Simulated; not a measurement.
KNbO₃ (Pm-3m) under hydrostatic pressure: hole conductivity mass by PBEsol with spin-orbit coupling, rigid bands (plane waves, PAW). The unloaded cell, whose axes the loads refer to:

```
KNbO3
1.0
    3.98649     0.00000     0.00000
    0.00000     3.98649     0.00000
    0.00000     0.00000     3.98649
K Nb O
1 1 3
Direct
  0.00000   0.00000   0.00000
  0.50000   0.50000   0.50000
  0.00000   0.50000   0.50000
  0.50000   0.00000   0.50000
  0.50000   0.50000   0.00000
```

```tsv
hydrostatic pressure (GPa)	volume per atom (Å³)	hole conductivity mass (mₑ)
-2	12.81	2.02
0	12.67	2.01
2	12.54	1.99
5	12.36	?
10	12.09	1.92
```

Question: Fit a straight line to ln(hole conductivity mass) against the load over the rows given, and predict the row at 5 GPa.

Answer: The means are x̄ = 2.500 GPa and ȳ = 0.6854; Σ(x − x̄)(y − ȳ) = -0.3609 and Σ(x − x̄)² = 83.00, so the slope is -0.435 % per GPa, and the rows given lie within 0.19 % of the line. At 5 GPa the line gives 1.96 mₑ; the calculation gives 1.96 mₑ, 0.16 % from it.

Masses are for dilute carriers at 300 K, harmonic means over directions unless an axis is named. Stresses and pressures are the targets of the relaxation. The structure type is held at every load. Geometry: cell and atoms relaxed with PBEsol.

KNbO3 under load (space group Pm-3m): a high-temperature phase held by its symmetry.
